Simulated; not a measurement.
Periodic model of Si(100)-2x1:H with two OH, 5 layers (cell 7.7 x 15.3 Å; k mesh 2x1x1). Geometries come from PBE-D3(BJ) (plane waves to 420 eV, PAW). The slab states were run without spin polarisation. Static barriers from climbing-image NEB or a saddle search; ends from one prepared geometry each; convergence with cell size not tested. The saddle order is not shown.

Consider this step: the surface fragment of SiCl4 exchanges a second ligand with a neighbouring O-H group, starting from the surface left by an earlier step (SiCl4 exchanges a ligand with a surface O-H group and HCl forms), after HCl has left.

The other functionals are single points on the PBE-D3(BJ) start, top and end, without a dispersion term unless named (r2SCAN at 500 eV).

```json
[
 {"functional": "PBE-D3(BJ)", "barrier (eV)": "1.28", "reaction energy (eV)": "0.29"},
 {"functional": "PBE", "barrier (eV)": "1.43", "reaction energy (eV)": "0.36"},
 {"functional": "RPBE", "barrier (eV)": "1.61", "reaction energy (eV)": "0.40"},
 {"functional": "PBEsol", "barrier (eV)": "(withheld)", "reaction energy (eV)": "(withheld)"},
 {"functional": "LDA", "barrier (eV)": "1.12", "reaction energy (eV)": "0.28"},
 {"functional": "r2SCAN", "barrier (eV)": "1.51", "reaction energy (eV)": "0.31"},
 {"functional": "PBE-D3(BJ), denser k mesh", "barrier (eV)": "(withheld)", "reaction energy (eV)": "0.29"}
]
```

### Question
What belongs in the gaps?

### Answer

- PBEsol, barrier (eV): 1.25
- PBEsol, reaction energy (eV): 0.37
- PBE-D3(BJ), denser k mesh, barrier (eV): 1.27
